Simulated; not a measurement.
We consider spinel ZnAl₂O₄, described by dielectric-dependent PBE hybrid (PAW).

Input:

Input:
```yaml
crystal:
  lattice:
    - [0.0, 4.04415, 4.04415]
    - [4.04415, 0.0, 4.04415]
    - [4.04415, 4.04415, 0.0]
  atoms:
    - { symbol: Al, position: [0.625, 0.125, 0.625] }
    - { symbol: Al, position: [0.125, 0.625, 0.625] }
    - { symbol: Al, position: [0.625, 0.625, 0.125] }
    - { symbol: Al, position: [0.625, 0.625, 0.625] }
    - { symbol: Zn, position: [0.0, 0.0, 0.0] }
    - { symbol: Zn, position: [0.25, 0.25, 0.25] }
    - { symbol: O, position: [0.38946, 0.83162, 0.38946] }
    - { symbol: O, position: [0.41838, 0.86054, 0.86054] }
    - { symbol: O, position: [0.38946, 0.38946, 0.83162] }
    - { symbol: O, position: [0.86054, 0.41838, 0.86054] }
    - { symbol: O, position: [0.38946, 0.38946, 0.38946] }
    - { symbol: O, position: [0.86054, 0.86054, 0.86054] }
    - { symbol: O, position: [0.83162, 0.38946, 0.38946] }
    - { symbol: O, position: [0.86054, 0.86054, 0.41838] }
basis:
  ecutwfc: 460
  ecutrho_ratio: 4
  xc_grid: 2
kpoints:
  mp_grid: { grid: [6, 6, 6] }
  band_path: { path: [[0, 0, 0], [-0.072917, 0.0, 0.072917]], npoints: 1 }
hamiltonian:
  xc:
    exchange: pbe
    correlation: pbe
    exx: { coeff: inverse_dielectric }
  dispersion: none
  pseudopotentials: { kind: paw }
scf:
  occupations: { method: fermi_dirac, width: 0.01 }
  convergence: { dr2_threshold: 0.0000000014 }
output:
  forces: true
  stress: true
  eigenvalues: true
  write_bands: true
```

How many irreducible k-points, plane waves at Γ does the program set up, and what pressure does the run end with?

16 irreducible k-points, 2975 plane waves at Γ; P = -1.67 GPa, so the cell is stretched on average and its volume would shrink at this level.

The run printed, among other lines:

```
WARN output.stress: scf.exx.energy_threshold = 1e-6 eV is looser than the 1.4e-7 eV advised for a stress under a hybrid functional (1e-8 eV for each atom of …
Crystal: 14 atoms, lattice volume = 132.285 Å³
Basis set: ecut = 460 eV, 2975 PW (Γ), exchange–correlation on 90×90×90 points (8 copies of the dense FFT grid, shifted against one another)
Bands: 56, of which v1, the nominal top of the filled ones, is band 42 counted from 1 (41 counted from 0)
Symmetry: 48 space group operations
Space group: Fd-3m (ITA 227), of the structure as read, at distance tolerance 5.1e-5 Å
k-points: 16 of 216
SCF iter   1: F=—  HF=-13344.168804 eV  |F-HF|=—  |Δ(HF+E_count)|=         —  Δρ=1.91e-3  dr2=2.29e-3
SCF iter   2: F=-13344.171224 eV  HF=-13344.171135 eV  |F-HF|=8.94e-5  |Δ(HF+E_count)|=   2.33e-3  Δρ=7.89e-4  dr2=2.54e-4
Crystal: 14 atoms, lattice volume = 132.285 Å³
Initial density: handed on by an earlier stage of this run
Functional: x = 0.7092611422620413 pbe(κ = 0.804, μ = 0.2195149727645171) + 0.2907388577379587 exact, c = pbe(β = 0.06672455060314922)
  ...
Crystal: 14 atoms, lattice volume = 132.285 Å³
SCF 3 converged in 6 iterations: F = -13347.500683 eV  dr2 = 5.46e-10
Crystal: 14 atoms, lattice volume = 132.285 Å³
SCF iter   2: F=—  HF=-13347.500683 eV  |F-HF|=—  |Δ(HF+E_count)|=   2.41e-9  Δρ=1.44e-6  dr2=1.46e-9
SCF iter   3: F=-13347.500683 eV  HF=-13347.500683 eV  |F-HF|=5.46e-12  |Δ(HF+E_count)|=  3.29e-10  Δρ=2.54e-7  dr2=3.67e-10
SCF 4 converged in 3 iterations: F = -13347.500683 eV  dr2 = 3.67e-10
Free energy (F): -13347.500683 eV
Internal energy: -13347.500683 eV  (E = F + TS)
E sigma→0 (E₀):  -13347.500683 eV
Fermi energy:    9.085937 eV
--- Forces (eV/Å), atoms counted from 1 ---
  atom   1  Al     0.00000000     0.00000000     0.00000000
  atom   2  Al     0.00000000     0.00000000     0.00000000
  atom   3  Al     0.00000000     0.00000000     0.00000000
  atom   4  Al     0.00000000    -0.00000000    -0.00000000
  atom   5  Zn    -0.00000000     0.00000000    -0.00000000
  atom   6  Zn    -0.00000000    -0.00000000     0.00000000
  atom   7  O      0.03253465    -0.03253465     0.03253465
  atom   8  O      0.03253465    -0.03253465    -0.03253465
  atom   9  O      0.03253465     0.03253465    -0.03253465
  atom  10  O     -0.03253465     0.03253465    -0.03253465
  atom  11  O     -0.03253465    -0.03253465    -0.03253465
  atom  12  O      0.03253465     0.03253465     0.03253465
  atom  13  O     -0.03253465     0.03253465     0.03253465
  atom  14  O     -0.03253465    -0.03253465     0.03253465
--- Stress (GPa, compression-positive) ---
       -1.673177      -0.000000       0.000000
       -0.000000      -1.673177      -0.000000
        0.000000      -0.000000      -1.673177
  P = ⅓ Tr σ = -1.6732 GPa (-16.732 kbar)
```

The PAW data were made under PBE.

Note: cell and atoms aren't relaxed at this level (largest force component 0.03 eV/Å, pressure -1.7 GPa).

The result took around 12 core-minutes (rough).

The program is a code for electronic structure.
